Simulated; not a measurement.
Step 1 of the relaxation of O interstitial in anatase TiO2, charge −1: positions (Å) and forces (eV/Å). All values below come from PBE, PAW (plane waves to 420 eV). 2×2×2 shifted k-points, spin-polarised from a moment of 1 μB. The relaxation began from the geometry relaxed at the charge before, with small random moves. Other starts of this defect can end lower.

```
109
Lattice="11.3963 0.0000 0.0000 0.0000 11.3963 0.0000 0.0000 0.0000 9.7007" Properties=species:S:1:pos:R:3:forces:R:3 pbc="T T T"
Ti     0.0033     0.0031     0.0035   -0.3738    0.1057   -0.5617
Ti    -0.0123     1.8810     2.4547    0.0544    0.7803   -0.9104
Ti     1.8766    -0.0015     7.2778    0.2500    0.4878    0.0900
Ti     1.8665     1.9091     4.8582    0.9203    0.1846    0.3061
O     -0.0093     0.0328     1.8996   -0.0026   -0.0488    0.8869
O     -0.0040     0.0431     7.7038    0.1677    0.1336   -0.3773
O     -0.0011     1.9273     0.4221   -0.0021   -0.0523    0.1963
O     -0.0009     1.9857     4.4949   -0.0468   -0.2632   -0.1252
O      2.0480     0.0317     5.3351   -0.1616   -0.0244   -0.3789
O      1.9001     0.0051     9.2846    0.0371   -0.0452   -0.0761
O      1.8865     1.8641     2.8471   -0.1859    0.0054    0.3864
O      1.8817     1.9534     6.8672   -0.0566   -0.8276   -0.0547
Ti     0.0049     3.8124     0.0066    0.0798   -0.1003    0.1912
Ti     0.0016     5.7317     2.4286   -0.0352   -0.4301   -0.3650
Ti     1.8992     3.8184     7.2790    0.1822   -0.0769    0.4123
Ti     1.9053     5.7229     4.8700    0.3025   -0.4644   -0.1159
O      0.0054     3.8136     2.0101    0.0337   -0.1197    0.1517
O     -0.0041     3.8136     7.7101   -0.0280    0.0090   -0.0839
O     -0.0018     5.7019     0.4168    0.0258    0.0598    0.0628
O     -0.0032     5.6498     4.4601    0.0208    0.2835    0.0996
O      1.9439     3.8204     5.3057   -0.1114   -0.0766   -0.3432
O      1.9095     3.8120     9.3004   -0.1250    0.0204   -0.0940
O      1.8964     5.7384     2.8705   -0.0664    0.0349    0.0853
O      1.8925     5.7021     6.8836   -0.0538    0.3923   -0.1227
Ti     0.0040     7.6233    -0.0055   -0.0965   -0.0298    0.0670
Ti     0.0169     9.5408     2.5172   -0.1893   -0.3303   -2.6392
Ti     1.8965     7.6209     7.2565    0.2362   -0.4119    0.4726
Ti     1.5687     9.4929     4.8181    2.2056    0.3080    0.6568
O      0.0051     7.5777     1.9322   -0.0441    0.4397    0.1759
O      0.0032     7.5650     7.6802   -0.0045   -0.0161   -0.0725
O     -0.0037     9.5118     0.4305    0.0481   -0.1549    0.3252
O     -0.0322     8.4251     4.2806    0.2662    1.5867    0.2647
O      2.0618     7.5697     5.3096   -0.2316    0.5981   -0.2329
O      1.9100     7.6236     9.2819   -0.1198    0.0394   -0.1105
O      1.8647     9.4936     2.8299    0.0194    0.0245    0.4961
O      1.7016     9.5043     6.7984   -0.0596   -0.0180   -0.1980
Ti     3.7889    -0.0122     0.0103    0.2952    0.1566    0.0026
Ti     3.7979     1.9104     2.4346    0.1308   -0.0046   -0.0655
Ti     5.6993     0.0102     7.2860   -0.0583    0.0774    0.1608
Ti     5.6955     1.9158     4.8553   -0.1007    0.0625    0.0991
O      3.7990     0.0090     2.0184   -0.0727   -0.2173    0.1311
O      3.7968    -0.0186     7.7068   -0.2485   -0.0511   -0.0500
O      3.7939     1.9079     0.4326   -0.0011   -0.0611    0.0528
O      3.8106     1.9628     4.4198   -0.2880   -0.0448    0.0196
O      5.6955     0.0247     5.2797    0.0238   -0.0650   -0.1023
O      5.7004     0.0241     9.2832   -0.1004    0.0139   -0.0526
O      5.6963     1.9074     2.8452    0.1323   -0.0194   -0.0843
O      5.7034     1.9121     6.8697   -0.0007   -0.0679   -0.0070
Ti     3.7972     3.8129     0.0254    0.0005   -0.0387   -0.1358
Ti     3.7973     5.7293     2.4341    0.1221   -0.2256   -0.1044
Ti     5.6970     3.8101     7.2946   -0.0901    0.0155    0.0577
Ti     5.7022     5.7096     4.8571   -0.0311   -0.0459    0.1324
O      3.7902     3.8122     2.0099   -0.0388    0.0230    0.1595
O      3.8041     3.8123     7.7205   -0.0247    0.0140   -0.0897
O      3.7949     5.7136     0.4361    0.0038    0.2093    0.0863
O      3.8113     5.6631     4.4271   -0.1001    0.0445   -0.0114
O      5.6963     3.8121     5.3091    0.0062    0.0634   -0.0963
O      5.7014     3.8142     9.2970    0.0710   -0.0010    0.0599
O      5.7042     5.7266     2.8430   -0.1453   -0.0033   -0.0069
O      5.6934     5.7195     6.8718    0.0339    0.0838   -0.0160
Ti     3.7877     7.6463     0.0198    0.1510   -0.1161   -0.0941
Ti     3.8029     9.5100     2.5318    0.3379    0.1837   -0.1701
Ti     5.6969     7.6184     7.2962    0.0298   -0.0764   -0.0372
Ti     5.6983     9.5102     4.8503   -0.0338    0.0016    0.2708
O      3.7924     7.6158     2.0246   -0.0212    0.2048    0.0541
O      3.7961     7.6514     7.7051   -0.1161    0.0704   -0.0311
O      3.8125     9.5147     0.4201   -0.0704   -0.1284    0.1003
O      3.7945     9.5153     4.4279   -0.4051   -0.0398   -0.0760
O      5.7022     7.6005     5.2750   -0.0214    0.1384   -0.0024
O      5.7026     7.6038     9.2848   -0.1291   -0.0209   -0.0554
O      5.7030     9.5155     2.8404   -0.2876   -0.0262    0.0335
O      5.7016     9.5181     6.8539   -0.0123   -0.1641   -0.0889
Ti     7.6136    -0.0125     0.0118    0.0641   -0.0580    0.0156
Ti     7.5998     1.9107     2.4315   -0.1208   -0.0795   -0.0380
Ti     9.4867    -0.0071     7.2234   -0.1912    0.0633    1.1096
Ti     9.5011     1.9079     4.9061   -0.6426    0.4032   -0.3503
O      7.6037     0.0082     2.0187    0.0404    0.0409    0.1832
O      7.5988    -0.0202     7.7133    0.1300   -0.0591   -0.2656
O      7.6042     1.9061     0.4392    0.0069    0.1552    0.0698
O      7.5785     1.9672     4.4245    0.4398   -0.0759    0.0379
O      9.3697     0.0635     5.3014   -0.0285   -0.5393   -0.3920
O      9.4911     0.0021     9.2771    0.0586   -0.0155   -0.0339
O      9.5259     1.9197     2.8708   -0.2349   -0.1887    0.2635
O      9.4987     1.8998     6.9101    0.0703    0.3969   -0.3885
Ti     7.6087     3.8164     0.0236   -0.0945   -0.0540   -0.0719
Ti     7.5994     5.7206     2.4289   -0.0783    0.0279   -0.0514
Ti     9.4953     3.8112     7.2861   -0.0703    0.0584    0.3522
Ti     9.4985     5.7192     4.8709   -0.3218   -0.3139   -0.1430
O      7.6126     3.8154     2.0165    0.0072   -0.0402    0.0108
O      7.5975     3.8158     7.7163    0.1076    0.0014   -0.0435
O      7.6055     5.7231     0.4356   -0.0031   -0.1168    0.0357
O      7.5790     5.6682     4.4240    0.3374    0.0051    0.0702
O      9.4583     3.8169     5.3034    0.0609   -0.0687    0.0440
O      9.4936     3.8166     9.3006   -0.0356   -0.0008   -0.1106
O      9.5054     5.7370     2.8617    0.0133    0.0396    0.2061
O      9.5120     5.7076     6.8851    0.0026    0.1729   -0.1255
Ti     7.6091     7.6412     0.0199   -0.0497    0.1330    0.0065
Ti     7.5974     9.5144     2.5383   -0.3946    0.0314   -0.5715
Ti     9.4966     7.6206     7.2586   -0.1969   -0.0677    0.4701
Ti     9.8150     9.4906     4.7671   -2.3707    0.2581    1.1241
O      7.5984     7.6159     2.0204    0.0762    0.1670    0.1238
O      7.6033     7.6554     7.7088    0.1298    0.0208   -0.1284
O      7.5855     9.5115     0.4179    0.0425   -0.0649    0.1017
O      7.5990     9.5114     4.4223    0.3312   -0.0085    0.2725
O      9.3355     7.5791     5.3132    0.1305    0.4028   -0.2483
O      9.4941     7.6202     9.2842    0.1345    0.0257   -0.1538
O      9.4905     9.5453     2.8431    0.8131   -0.1230    0.3790
O      9.6927     9.5320     6.8188   -0.0077   -0.5171   -0.5972
O      0.0083    -0.7756     4.2728    0.0487   -1.9601    0.3296
```

The cell's energy here lies 1.21 eV above the relaxed end, reached after 6 steps.
